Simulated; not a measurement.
# Variants of one calculation on CaCrO₃ (R3c, 10 atoms in the cell)

```
CELL_PARAMETERS angstrom
      2.65155     1.53087     4.66834
     -2.65155     1.53087     4.66834
      0.00000    -3.06174     4.66834
ATOMIC_POSITIONS crystal
  Ca 0.28750 0.28750 0.28750
  Ca 0.78750 0.78750 0.78750
  Cr 0.01280 0.01280 0.01280
  Cr 0.51280 0.51280 0.51280
  O  0.74643 0.14093 0.36263
  O  0.36263 0.74643 0.14093
  O  0.14093 0.36263 0.74643
  O  0.86263 0.64093 0.24643
  O  0.24643 0.86263 0.64093
  O  0.64093 0.24643 0.86263
```
Moments meant for the start (each program seeds them in its own way; μB, in the order of the atoms Ca Ca Cr Cr O O O O O O): 0.0 0.0 3.0 3.0 0.0 0.0 0.0 0.0 0.0 0.0.

Base run A: PBEsol, default PAW files made with PBE, self-consistent single point.

Its settings: kpoints.mp_grid.grid = 5 5 5; hamiltonian.xc = pbesol; hamiltonian.pseudopotentials = {kind: paw} (the program's default PAW files); magnetization.spin_polarized = true; scf.occupations.method = cold; scf.occupations.width = 0.136 eV.

The starting cell was generated: these elements placed on a structure prototype, without a prior relaxation; it need not be a known phase or ordering of this composition. The magnetic order is the one reached from the typed start; others were not searched systematically. In the base run, with a pressure of about -9 GPa the cell is away from its equilibrium volume at this level. In the base run, forces exceed 1 eV/Å. The program's pressure includes its estimate of the finite-basis (Pulay) stress.

ΔF is the free energy per atom less that of run A. 

Runs:
- B: scf.occupations.width: 0.136 eV → 0.025 eV
- C: kpoints.mp_grid.grid: 5 5 5 → 6 6 6; scf.occupations.width: 0.136 eV → 0.3 eV
- D: crystal.symmetry.detect: default → false
- E: kpoints.mp_grid.shift: default → 0.5 0.5 0.5
- F: scf.occupations.method: cold → fermi_dirac; scf.occupations.width: 0.136 eV → 0.3 eV
- G: parallel starting moments (0 0 0.15 0.15 0 0 0 0 0 0 μB)
- H: scf.mixing.algorithm: default (the program chose MSR1) → broyden
- I: basis.precision: default → f64

| run | ΔF (meV/atom) | pressure (GPa) | largest force (eV/Å) | size of the net moment (μB/atom) | k-points |
|---|---|---|---|---|---|
| A | 0.00 | -9.11 | 2.012 | 0.40 | 19 |
| B | 0.06 | -9.12 | 2.007 | 0.40 | 19 |
| C | -2.9 | -9.02 | 2.017 | 0.40 | 32 |
| D | 0.00 | -9.11 | 2.012 | 0.40 | 63 |
| E | 0.19 | -9.10 | 2.013 | 0.40 | 19 |
| F | -71.5 | -8.43 | 2.011 | 0.39 | 19 |
| G | 0.00 | -9.11 | 2.012 | 0.40 | 19 |
| H | 0.00 | -9.11 | 2.012 | 0.40 | 19 |
| I | 0.00 | -9.11 | 2.012 | 0.40 | 19 |

Run C against A: The free energy drops by 2.9 meV/atom, the pressure moves little (-9.11 to -9.02 GPa), the largest force hardly changes (2.012 to 2.017 eV/Å) and the size of the net moment stays at 0.40 μB/atom.

Run F against A: The free energy falls by 71.5 meV/atom, the pressure goes from -9.11 to -8.43 GPa, the largest force moves little (2.012 to 2.011 eV/Å) and the size of the net moment hardly changes (0.40 to 0.39 μB/atom).

Keys are those of the program.
